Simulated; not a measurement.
Worked example: self-consistent single point of Zr4CuNi (I422, 6 atoms in the cell) in the unnamed code.

Computed with LDA (PW92), PAW files made with PBE (plane waves; the unnamed code).

```yaml
crystal:
  lattice:
    - [-3.29512, 3.29512, 2.60385]
    - [3.29512, -3.29512, 2.60385]
    - [3.29512, 3.29512, -2.60385]
  atoms:
    - { symbol: Zr, position: [0.41119, 0.91119, 0.82238] }
    - { symbol: Zr, position: [0.91119, 0.08881, 0.50000] }
    - { symbol: Zr, position: [0.08881, 0.58881, 0.17762] }
    - { symbol: Zr, position: [0.58881, 0.41119, 0.50000] }
    - { symbol: Cu, position: [0.50000, 0.50000, 0.00000] }
    - { symbol: Ni, position: [0.00000, 0.00000, 0.00000] }
```

Reference input (self-consistent single point, DFT, PBEsol, plane waves, PAW files made with PBE): basis.ecutwfc = 420 eV; kpoints.mp_grid.grid = 5 5 5; hamiltonian.xc = pbesol; hamiltonian.pseudopotentials = {kind: paw} (the program's default PAW files); scf.occupations.method = gaussian; scf.occupations.width = 0.136 eV. This run's input differs from it in these lines:

Unnamed-code input:
```diff
@@ -18,3 +18,3 @@
 hamiltonian:
-  xc: pbesol
+  xc: lda
   pseudopotentials: { paw: { folder: ./paw }, kind: paw }
```

Output (repeated stretches shortened):

```
SCF iter   1: F=—  HF=-28674.416007 eV  |F-HF|=—  |Δ(HF+E_count)|=         —  Δρ=8.94e-1  dr2=8.47e2  ethr=3.10e-3  ⟨swp⟩=4.8  Hψ=2968  notcnv=0
all-band conjugate gradients solve this SCF's bands
preconditioner: auto → Kerker (q_TF=auto, 2.602 Å⁻¹)
SCF iter   2: F=—  HF=-28650.690140 eV  |F-HF|=—  |Δ(HF+E_count)|=    2.37e1  Δρ=2.21e-1  dr2=2.54e1  ethr=3.10e-3  ⟨swp⟩=4.0  Hψ=3063  notcnv=0  defer=39
   [... lines left out ...]
SCF iter   9: F=—  HF=-28640.368352 eV  |F-HF|=—  |Δ(HF+E_count)|=   1.55e-4  Δρ=5.38e-4  dr2=2.51e-4  ethr=3.33e-6  ⟨swp⟩=2.0  Hψ=1029  notcnv=0  defer=28
SCF iter  10: F=—  HF=-28640.368348 eV  |F-HF|=—  |Δ(HF+E_count)|=   3.58e-6  Δρ=3.09e-4  dr2=7.81e-5  ethr=2.95e-7  ⟨swp⟩=1.6  Hψ=913  notcnv=0  defer=28
SCF iter  11: F=—  HF=-28640.368334 eV  |F-HF|=—  |Δ(HF+E_count)|=   1.38e-5  Δρ=5.22e-5  dr2=2.58e-6  ethr=9.19e-8  ⟨swp⟩=2.0  Hψ=1069  notcnv=0  defer=28
SCF iter  12: F=-28640.368334 eV  HF=-28640.368334 eV  |F-HF|=1.34e-7  |Δ(HF+E_count)|=   3.48e-7  Δρ=1.01e-5  dr2=9.57e-8  ethr=1.18e-10  ⟨swp⟩=10.1  Hψ=4319  notcnv=0
SCF 1 converged in 12 iterations: F = -28640.368334 eV  dr2 = 9.57e-8
Free energy (F): -28640.368334 eV
Internal energy: -28640.322527 eV  (E = F + TS)
E sigma→0 (E₀):  -28640.345430 eV
Entropy (-TS):   -0.045807 eV (-7.635 meV/atom)
Fermi energy:    14.525272 eV
--- Forces (eV/Å), atoms counted from 1 ---
  atom   1  Zr     0.05391744     0.05391744    -0.00000000
  atom   2  Zr    -0.05391744     0.05391744     0.00000000
  atom   3  Zr    -0.05391744    -0.05391744     0.00000000
  atom   4  Zr     0.05391744    -0.05391744     0.00000000
  atom   5  Cu     0.00000000    -0.00000000     0.00000000
  atom   6  Ni    -0.00000000     0.00000000     0.00000000
--- Stress (GPa, compression-positive) ---
       -8.613308       0.000000      -0.000000
        0.000000      -8.613308       0.000000
       -0.000000       0.000000      -8.719952
  P = ⅓ Tr σ = -8.6489 GPa (-86.489 kbar)
  The stress holds the Pulay correction. Without it, at fixed plane waves, as pw.x and ABINIT print it: P = -8.6732 GPa
```

The run converged in 12 iterations. Against the reference run the pressure goes from -5.07 to -8.65 GPa and the largest force goes from 0.043 to 0.076 eV/Å.

The starting cell comes from a database of computed structures (which also holds hypothetical and non-ambient phases and stackings), without a prior relaxation at this level. Spin polarisation is off. With a pressure of about -9 GPa the cell is away from its equilibrium volume at this level. The unnamed code's pressure includes its estimate of the finite-basis (Pulay) stress.
